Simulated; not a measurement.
ZnTe (R3m), the program with PBE with spin-orbit coupling, rigid bands: Condition of this run: biaxial stress in (111) of -2.8 GPa (compression positive) (the target of the relaxation). band gap 0.75 eV, N_c = 5.95e17 cm⁻³ and N_v = 4.79e18 cm⁻³ at 300 K, direction-averaged conductivity masses of 0.0875 mₑ (electrons) and 0.295 mₑ (holes). Take k_BT = 0.02585 eV.

Question: What built-in voltage has an abrupt junction with N_A = 1e16 and N_D = 1e17 cm⁻³, all dopants ionised?

Answer: V_bi = E_g/e − (k_BT/e) ln(N_c N_v/(N_A N_D)) = 0.75 − 0.02585 × 7.96 = 0.54 V. It follows the computed gap one for one.

Question: Find the intrinsic carrier density and the intrinsic Fermi level.

Answer: n_i = √(N_c N_v) exp(−E_g/2k_BT) = 1.69e18 × exp(−14.51) = 8.5e11 cm⁻³. The level lies (k_BT/2) ln(N_v/N_c) = 27 meV from mid-gap (positive towards the conduction band). Each 0.1 eV added to the gap lowers n_i by a factor of 6.9.

Question: What thermal injection velocity √(2k_BT/πm) do the direction-averaged masses give for a ballistic channel?

Answer: 1.82e7 cm/s for electrons and 9.91e6 cm/s for holes, a ratio of √(m_h/m_e) = 1.84, for dilute carriers. For holes this is only a rough guide: under this stress they are much lighter along [111] than in the (111) plane, so a real channel's value depends on its direction.

Rigid, parabolic bands with the computed gap, which PBE puts far too low for ZnTe, so that the real V_bi is higher and the real n_i far lower; masses take one relaxation time for all states. Geometry: cell and atoms relaxed with PBEsol.
